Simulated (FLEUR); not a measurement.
## Short convergence ladders for MgO (I4mm, 2 atoms in the cell)

```
CELL_PARAMETERS angstrom
      0.00000     2.09869     2.09869
      2.09869     0.00000     2.09869
      2.09869     2.09869     0.00000
ATOMIC_POSITIONS crystal
  Mg 0.01191 0.01191 0.98809
  O  0.50000 0.50000 0.50000
```

Base method: PBE, all-electron FLAPW (FLEUR), scalar-relativistic valence.

Base settings: Kmax = 4.2 1/bohr; GmaxXC = 14.7 1/bohr; xcFunctional = pbe; jspins = 1; l_soc = F; mode = hist; fermiSmearingEnergy = 0.00073499 Htr; mesh (inpgen div1-3) = 6 6 6; inpgen gamma flag = true; Gmax = 14.7 1/bohr.

**The k-point mesh**

Moved along: kpt_gamma.

The second cell is the first with its lattice scaled by 0.98.

Only quantities that move along the ladder and can be compared are tabulated.

| kpt_div | free energy less the last step's (meV/atom) | energy of the compressed cell less the first (meV/atom) | largest difference of a force vector from the last step's (eV/Å) | gap on the mesh (eV) |
|---|---|---|---|---|
| 2 2 2 | 436.88 | 56.15 | 0.045 | 4.686 |
| 4 4 4 | 8.77 | 39.93 | 0.002 | 4.927 |
| 6 6 6 | -0.11 | 42.94 | 0.000 | 4.933 |
| 7 7 7 | 0.04 | 42.63 | 0.000 | 4.933 |
| 9 9 9 | -0.23 | 43.06 | 0.000 | 4.933 |
| 12 12 12 | 0.26 | 42.48 | 0.000 | 4.933 |
| 14 14 14 | -0.08 | 42.51 | 0.000 | 4.933 |
| 17 17 17 | -0.05 | 42.66 | 0.000 | 4.933 |
| 26 26 26 | 0.00 | 42.55 | 0.000 | 4.933 |

Coarsest kpt_div that holds the forces within 0.01 eV/Å of the last step, with all finer ones: 4 4 4; the step before is off by 0.045 eV/Å.

Coarsest kpt_div that holds the free energy within 0.5 meV/atom of the last step, with all finer ones: 6 6 6; the step before is off by 8.8 meV/atom.

**The width of Fermi-Dirac smearing**

The mesh stays at the base's, so the ladder's end is converged at best in this setting alone.

Only quantities that move along the ladder and can be compared are tabulated.

| fermiSmearingEnergy | free energy less the last step's (meV/atom) |
|---|---|
| 0.0367493 Htr | -25.93 |
| 0.0183747 Htr | -0.34 |
| 0.00734986 Htr | 0.00 |
| 0.00367493 Htr | 0.00 |

Widest fermiSmearingEnergy that holds the free energy within 5 meV/atom of the last step, with all finer ones: 0.0183747 Htr; the step before is off by 26 meV/atom.

On the base run: the starting cell has typed, rounded lattice constants, without a prior relaxation at this level. Its lattice was rescaled by up to half a per cent. One atom was moved a little off its site on purpose. Values depend on the basis (sphere radii, cutoffs, local orbitals), which need not be converged.
